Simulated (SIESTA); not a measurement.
A self-consistent single point of SnSe (P4/nmm, 4 atoms in the cell) with SIESTA

Computed with LDA PW92, numerical atomic orbitals TZP, PseudoDojo LDA standard norm-conserving potentials (rewritten from UPF to PSML) (SIESTA 5.4.2).

Input as run:

```
# files in the folder: Sn.psml Se.psml (PseudoDojo LDA standard)
SystemName  SnSe
SystemLabel snse

NumberOfAtoms                4
NumberOfSpecies              2
%block ChemicalSpeciesLabel
  1 50 Sn
  2 34 Se
%endblock ChemicalSpeciesLabel
LatticeConstant              1.0 Bohr
%block LatticeVectors
     8.122394373    0.000000000    0.000000000
     0.000000000    8.122394373    0.000000000
     0.000000000    0.000000000   20.831702070
%endblock LatticeVectors
AtomicCoordinatesFormat      Fractional
%block AtomicCoordinatesAndAtomicSpecies
     0.500000000    0.000000000    0.372230000  1
     0.000000000    0.500000000    0.627770000  1
     0.500000000    0.000000000    0.616040000  2
     0.000000000    0.500000000    0.383960000  2
%endblock AtomicCoordinatesAndAtomicSpecies

XC.functional                LDA
XC.authors                   PW92
PAO.BasisSize                TZP
PAO.EnergyShift              0.01 Ry
MeshCutoff                   300 Ry
%block kgrid.MonkhorstPack
    6   0   0  0.0
    0   6   0  0.0
    0   0   3  0.0
%endblock kgrid.MonkhorstPack
OccupationFunction           FD
ElectronicTemperature        580.23 K

MaxSCFIterations             150
SCF.Mixer.Method             Pulay
SCF.Mixer.Weight             0.1
SCF.Mixer.History            8
SCF.DM.Tolerance             1.0E-05
Diag.ParallelOverK           true
WriteForces                  true
Charge.Mulliken              end
```

Log, with long lists cut:

```
reinit: Reading from file input.fdf

reinit: System Name: SnSe
reinit: System Label: snse

coor:   Atomic-coordinates input format  =     Fractional

siesta: Atomic coordinates (Bohr) and species
siesta:      4.06120   0.00000   7.75418  1        1
siesta:      0.00000   4.06120  13.07752  1        2
siesta:      4.06120   0.00000  12.83316  2        3
siesta:      0.00000   4.06120   7.99854  2        4

siesta: System type = slab

initatomlists: Number of atoms, orbitals, and projectors:      4    88    72

siesta: ******************** Simulation parameters ****************************
redata: Spin configuration                          = none
redata: Time-Reversal Symmetry                      = T
redata: Number of Atomic Species                    =        2
redata: Mesh Cutoff                                 =   300.0000 Ry
redata: Net charge of the system                    =     0.0000 |e|
redata: Min. number of SCF Iter                     =        0
redata: Max. number of SCF Iter                     =      150
redata: SCF convergence failure will abort job
redata: SCF mix quantity                            = Hamiltonian
redata: Mix DM or H after convergence               =   F
redata: Recompute H after scf cycle                 =   F
redata: Mix DM in first SCF step                    =   T
redata: No kicks to SCF
redata: DM Mixing Weight for Kicks                  =     0.5000
redata: Require Harris convergence for SCF          =   F
redata: Harris energy tolerance for SCF             =     0.000100 eV
redata: Require DM convergence for SCF              =   T
redata: DM tolerance for SCF                        =     0.000010
redata: Require EDM convergence for SCF             =   F
redata: EDM tolerance for SCF                       =     0.001000 eV
redata: Require H convergence for SCF               =   T
redata: Hamiltonian tolerance for SCF               =     0.001000 eV
   [... lines left out ...]
diag: Parallel distribution                         =     1 x     1
diag: Used triangular part                          = Lower
diag: Absolute tolerance                            =  0.100E-15
diag: Orthogonalization factor                      =  0.100E-05
diag: Memory factor                                 =  1.0000

superc: Internal auxiliary supercell:     5 x     5 x     1  =      25
superc: Number of atoms, orbitals, and projectors:    100   2200   1800

                        Single-point calculation

superc: Internal auxiliary supercell:     5 x     5 x     1  =      25
superc: Number of atoms, orbitals, and projectors:    100   2200   1800

outcell: Unit cell vectors (Ang):
        4.298186    0.000000    0.000000
        0.000000    4.298186    0.000000
        0.000000    0.000000   11.023662

outcell: Cell vector modules (Ang)   :    4.298186    4.298186   11.023662
outcell: Cell angles (23,13,12) (deg):     90.0000     90.0000     90.0000
outcell: Cell volume (Ang**3)        :    203.6556
new_DM -- step:     1
Initializing Density Matrix...

Attempting to read DM from file... Failed...
DM filled with atomic data:

InitMesh: MESH = 48 x 48 x 120 = 276480
InitMesh: Mesh cutoff (required, used) =   300.000   327.501 Ry

stepf: Fermi-Dirac step function
        iscf     Eharris(eV)        E_KS(eV)     FreeEng(eV)     dDmax    Ef(eV) dHmax(eV)
   scf:    1   -10873.133827   -10867.336487   -10867.336487  0.962973 -3.430298  4.371033
   scf:    2   -10867.813487   -10867.584704   -10867.584704  0.014746 -3.497867  3.544301
   scf:    3   -10868.104575   -10867.940577   -10867.940577  0.050052 -3.717903  0.818751
   scf:    4   -10867.985412   -10867.964031   -10867.964031  0.017908 -3.735530  0.401596
   scf:    5   -10867.981003   -10867.974142   -10867.974143  0.018477 -3.745575  0.091915
   scf:    6   -10867.973177   -10867.974063   -10867.974063  0.004188 -3.741228  0.097117
   scf:    7   -10867.974617   -10867.974426   -10867.974426  0.002184 -3.725174  0.022128
   scf:    8   -10867.974461   -10867.974465   -10867.974465  0.001531 -3.726381  0.009657
   scf:    9   -10867.974475   -10867.974471   -10867.974471  0.000395 -3.725738  0.000665
   scf:   10   -10867.974471   -10867.974471   -10867.974471  0.000009 -3.725750  0.000533
SCF Convergence by DM+H criterion
max |DM_out - DM_in|         :     0.0000087566
max |H_out - H_in|      (eV) :     0.0005332334
SCF cycle converged after 10 iterations

Using DM_out to compute the final energy and forces

siesta: E_KS(eV) =           -10867.9745

siesta: E_KS - E_eggbox =    -10867.9745

siesta: Atomic forces (eV/Ang):
     1    0.000000   -0.000000   -0.129733
     2    0.000000    0.000000    0.129733
     3   -0.000000   -0.000000    0.266507
     4    0.000000   -0.000000   -0.266507
   Tot    0.000000   -0.000000   -0.000000
   Max    0.266507
   Res    0.121008    sqrt( Sum f_i^2 / 3N )
   Max    0.266507    constrained

Stress tensor Voigt[x,y,z,yz,xz,xy] (kbar):       19.48       19.48       -8.15        0.00        0.00        0.00
(Free)E + p*V (eV/cell)   -10869.2800
Target enthalpy (eV/cell)   -10867.9745

siesta: Program's energy decomposition (eV):
siesta: Ebs     =     -1724.139760
siesta: Eions   =     11823.031994
siesta: Ena     =       568.971166
siesta: Ekin    =      6819.239258
siesta: Enl     =     -3985.310383
siesta: Eso     =         0.000000
siesta: Edftu   =         0.000000
siesta: DEna    =        29.348424
siesta: DUscf   =         0.756799
siesta: DUext   =         0.000000
siesta: Ex      =     -2289.293506
siesta: Ec      =      -188.654235
siesta: Exc     =     -2477.947741
siesta: Eharris =    -10867.974471
siesta: Etot    =    -10867.974471
siesta: FreeEng =    -10867.974471

siesta: Atomic forces (eV/Ang):
siesta:      1    0.000000   -0.000000   -0.129733
siesta:      2    0.000000    0.000000    0.129733
siesta:      3   -0.000000   -0.000000    0.266507
siesta:      4    0.000000   -0.000000   -0.266507
siesta: ----------------------------------------
siesta:    Tot    0.000000   -0.000000   -0.000000

siesta: Stress tensor (static) (eV/Ang**3):
siesta:     0.012158    0.000000    0.000000
siesta:     0.000000    0.012158    0.000000
siesta:     0.000000    0.000000   -0.005085

siesta: Cell volume =        203.655573 Ang**3

siesta: Pressure (static):
siesta:                Solid            Molecule  Units
   [... lines left out ...]
siesta:         -10.27083532        -13.01719058  kBar
   [... lines left out ...]
             -0.093   0.215  -0.026   0.215   1.984   2.004   1.986   2.004

              2.004   0.262   0.065   0.112   0.065   0.071
   2 14.229   1.496  -0.281   0.617   0.480   0.561   0.480  -0.093   0.097
             -0.093   0.215  -0.026   0.215   1.984   2.004   1.986   2.004

              2.004   0.262   0.065   0.112   0.065   0.071

Species: Se
Atom  Qatom  Qorb
               4s      4s      4s      4py     4pz     4px     4py     4pz
               4px     4py     4pz     4px     3dxy    3dyz    3dz2    3dxz
               3dx2-y2 4dxy    4dyz    4dz2    4dxz    4dx2-y2
   3 15.771   1.391  -0.051   0.373   0.908   1.122   0.908  -0.099  -0.134
             -0.099   0.477   0.385   0.477   2.000   2.001   2.001   2.001

              2.003   0.051   0.010   0.029   0.010   0.005
   4 15.771   1.391  -0.051   0.373   0.908   1.122   0.908  -0.099  -0.134
             -0.099   0.477   0.385   0.477   2.000   2.001   2.001   2.001

              2.003   0.051   0.010   0.029   0.010   0.005

mulliken: Qtot =       60.000

Mulliken Atomic Populations:
Atom #   charge [q] valence [e]  Species
     1    -0.229365   14.229365  Sn
     2    -0.229365   14.229365  Sn
     3     0.229365   15.770635  Se
     4     0.229365   15.770635  Se
 Total    -0.000000

siesta: Electric dipole (a.u.)  =   -0.000000   -0.000000   -0.000000
siesta: Electric dipole (Debye) =   -0.000000   -0.000000   -0.000000
```

The run converged in 10 iterations.

The starting cell comes from a database of computed structures (which also holds hypothetical and non-ambient phases and stackings), without a prior relaxation at this level. This one holds flat double layers of SnSe set wide apart along c, not the orthorhombic Pnma phase that SnSe takes at ambient conditions. Its lattice was rescaled by up to half a per cent. Values carry the incompleteness of an atom-centred basis. Mulliken charges depend strongly on that basis: here they make Sn negative, although Se is the more electronegative element, so their sign doesn't show the direction of charge transfer.

Cost on one core of a shared machine: roughly 40 s.
